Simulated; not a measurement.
The reference is ZnCu in the CsCl type structure (space group Pm-3m, No. 221; a = 2.9642 Å; relaxed with 0.1 eV smearing). Axes: x, y, z lie along the cube axes.

Structures relaxed with PBE (plane waves to 420 eV, PAW, no spin-orbit coupling).

Base:

Simulated powder pattern, Cu Kα1, λ = 1.54056 Å (kinematic, ideal powder, no thermal factors, no anomalous dispersion; the 8 strongest lines at most, above 2 %, up to 2θ = 90°):

| 2θ (°) | I/Imax (%) | hkl |
|---|---|---|
| 43.12 | 100 | (110) |
| 62.63 | 15 | (200) |
| 79.07 | 29 | (211) |

After one change:

Simulated powder pattern, Cu Kα1, λ = 1.54056 Å (kinematic, ideal powder, no thermal factors, no anomalous dispersion; the 8 strongest lines at most, above 2 %, up to 2θ = 90°):

```json
[
 {"2θ (°)": "42.93", "I/Imax (%)": "100"},
 {"2θ (°)": "43.12", "I/Imax (%)": "99"},
 {"2θ (°)": "62.48", "I/Imax (%)": "31"},
 {"2θ (°)": "78.67", "I/Imax (%)": "15"},
 {"2θ (°)": "78.80", "I/Imax (%)": "29"},
 {"2θ (°)": "79.19", "I/Imax (%)": "14"}
]
```

**Question.** Name the change that was made.
A) biaxial strain +0.83 %, plane normal [111], relaxed out of plane
B) biaxial strain +0.42 %, plane normal [111], relaxed out of plane
C) biaxial strain +2.08 %, plane normal [111], relaxed out of plane
D) biaxial strain −1.25 %, plane normal [111], relaxed out of plane

**Answer.** B, biaxial strain +0.42 %, plane normal [111], relaxed out of plane. Its volume per atom is 13.11 Å³ against 13.02 Å³, and its space group is R-3m (No. 166).

Whether these cells are dynamically stable was not tested. All final runs are without spin polarisation.

The program is an electronic-structure code.
